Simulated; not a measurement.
## Rh under a change: uniaxial strain ε_zz = +2.20 %

Take Rh in the fcc (Cu type) structure (space group Fm-3m, No. 225; a = 3.832 Å; relaxed with 0.1 eV smearing) as the base. Axes: x, y, z lie along the cube axes.

Now apply this change: uniaxial strain ε_zz = +2.20 %, all other strain components held at zero, atoms relaxed at fixed cell.

Method: PBE, PAW, cutoff 420 eV, no spin-orbit coupling. Γ-centred 29×29×29 mesh, Fermi–Dirac width 0.1 eV.

The volume per atom rises by 0.31 Å³, from 14.07 Å³ to 14.38 Å³ and the space group goes from Fm-3m (No. 225) to I4/mmm (No. 139). The shortest interatomic distance stays 2.710 Å and the energy goes up by 8.2 meV/atom. The pressure (mean of the normal stresses, compression positive) goes from zero to -5.2 GPa and the band gap remains zero. The stress (xx, yy, zz, yz, xz, xy; compression positive) amounts to (-3.6, -3.6, -8.3, 0.0, 0.0, 0.0) GPa.

Whether these cells are dynamically stable was not tested. All final runs are without spin polarisation. Rh lies near a magnetic instability that expansion can trigger; it was not tested.
